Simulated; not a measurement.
Take InHO₂ (space group Pnnm, No. 58; a = 4.5213 Å, b = 5.2824 Å, c = 3.2873 Å; a cell from a computed database, its experimental status unchecked) as the base. Axes: x, y, z lie along a, b, c of the conventional cell.

It is then changed as follows: compressive biaxial strain of 3.23 % in the plane normal to [001], as in epitaxy on a mismatched substrate; the out-of-plane cell vector and the atoms relax.

Levels (PAW): PBEsol (420 eV, spin-orbit coupling left out); PBEsol+SOC (420 eV, noncollinear with spin-orbit coupling).

The geometry is relaxed with PBEsol.

| Quantity | Value |
|---|---|
| PBEsol electron mass | 0.25 mₑ out of plane, 0.23 mₑ in plane (at Γ) |
| PBEsol gap character | indirect, k = (0.286, 0, 0.400) in the run's primitive reciprocal basis → Γ |
| PBEsol band gap | 2.13 eV |

What does PBEsol+SOC give at this geometry for the electron mass, gap character and band gap?

The electron mass goes from 0.25 mₑ out of plane, 0.23 mₑ in plane (at Γ) to 0.25 mₑ out of plane, 0.24 mₑ in plane (at Γ); the gap character is still indirect, k = (0.286, 0, 0.400) in the run's primitive reciprocal basis → Γ; the band gap stays essentially unchanged (2.13 eV against 2.14 eV).

Single points use the geometry relaxed with PBEsol. The spin-orbit shifts are approximate. Masses are band curvatures over ±0.01 Å⁻¹ around the edge. No phonon test of stability was made.
